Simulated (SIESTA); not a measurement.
# Short convergence ladders for the (001) slab of WSi2 (cut from a parent of space group no. 139; 6 atoms in the cell)

```yaml
crystal:
  lattice:
    - [3.20037, 0.00000, 0.00000]
    - [0.00000, 3.20037, 0.00000]
    - [0.00000, 0.00000, 20.47942]
  atoms:
    - { symbol: Si, position: [0.50000, 0.50000, 0.65819] }
    - { symbol: Si, position: [0.00000, 0.00000, 0.34181] }
    - { symbol: W, position: [0.00000, 0.00000, 0.59530] }
    - { symbol: Si, position: [0.00000, 0.00000, 0.46760] }
    - { symbol: Si, position: [0.50000, 0.50000, 0.53240] }
    - { symbol: W, position: [0.50000, 0.50000, 0.40470] }
```

Base method: GGA PBE, numerical atomic orbitals DZP, PseudoDojo PBE standard norm-conserving potentials (rewritten from UPF to PSML) (SIESTA 5.4.2).

Base settings: XC.functional = GGA; XC.authors = PBE; potentials = PseudoDojo PBE standard; PAO.BasisSize = DZP; PAO.EnergyShift = 0.01 Ry; MeshCutoff = 350 Ry; kgrid.MonkhorstPack = 5 5 1; OccupationFunction = MP; OccupationMPOrder = 0; ElectronicTemperature = 1160.45 K.

Core times come from one kind of shared machine, to one figure; runs under 30 s give none.

**The vacuum**

The mesh stays at the base's, so the ladder's end is converged at best in this setting alone.

Only quantities that move along the ladder and can be compared are tabulated; forces are left out, as grid noise moves with the cell.

| vacuum between outermost atoms (Å) | free energy less the last step's (meV/atom) | core time / last (rough) |
|---|---|---|
| 3.0 | -100.15 | 0.9 |
| 5.0 | -11.39 | 1 |
| 6.0 | -0.71 | 0.9 |
| 7.0 | 0.00 | 1 |
| 10.0 | -0.02 | 1.0 |
| 14.0 | -0.01 | 1.0 |
| 20.0 | 0.02 | 1.0 |
| 30.0 | 0.00 | 1 |

Smallest vacuum between outermost atoms (Å) that holds the free energy within 1 meV/atom of the last step, with all finer ones: 6.0; the step before is off by 11 meV/atom.

**The k-point mesh**

Only quantities that move along the ladder and can be compared are tabulated.

```csv
kgrid.MonkhorstPack,free energy less the last step's (meV/atom),largest difference of a force vector from the last step's (eV/Å),core time / last (rough)
2 2 1,189.89,2.170,0.6
4 4 1,19.98,0.174,0.5
5 5 1,1.64,0.097,0.5
7 7 1,1.24,0.062,0.6
9 9 1,1.68,0.054,0.6
12 12 1,-0.01,0.012,0.6
16 16 1,-0.12,0.008,0.7
26 26 1,0.00,0.000,1
```

Coarsest kgrid.MonkhorstPack that holds the free energy within 2 meV/atom of the last step, with all finer ones: 5 5 1; the step before is off by 20 meV/atom.

On the base run: the starting cell has typed, rounded lattice constants, without a prior relaxation at this level. The slab is cut from that crystal, and its faces are unrelaxed. Its lattice was rescaled by up to half a per cent. Spin polarisation is off. Values carry the incompleteness of an atom-centred basis. Without a gap this mesh is coarse (it stands for a supercell whose shortest in-plane vector is 16 Å).

Left out of this page: 1 run of the series outside the window shown, repeating another row's setting, or not comparable.
